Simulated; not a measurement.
The parent structure is CoP$_{3}$ (space group Im-3, No. 204; a = 7.640 Å; non-magnetic). Axes: x, y, z lie along the cube axes.

Computed with DFT with PBEsol, PAW potentials and a 420 eV plane-wave cutoff, no spin-orbit coupling.

It is then changed as follows: the cell is scaled by 1.0193 in all directions, atoms relaxed at fixed cell.

Stress of the strained cell less that of the base (GPa, compression positive):
```
   -8.4     0.0     0.0
    0.0    -8.4     0.0
    0.0     0.0    -8.4
```

Which secant stiffness values (nonlinear terms included at this strain) does this give?

B = −ΔP/(ΔV/V₀) with ΔV/V₀ = 0.0590: B ≈ 142 GPa.

As a check, the harmonic strain energy −½ V₀ Δσ:ε is 21 meV/atom; the computed energy rise is 23 meV/atom.

A case with no gap was solved on a k-mesh chosen for an insulator, which is coarse for it. No phonon test of stability was made. Starting moments died away, wholly or in part, for the base; another magnetic solution may exist. All final runs are without spin polarisation.
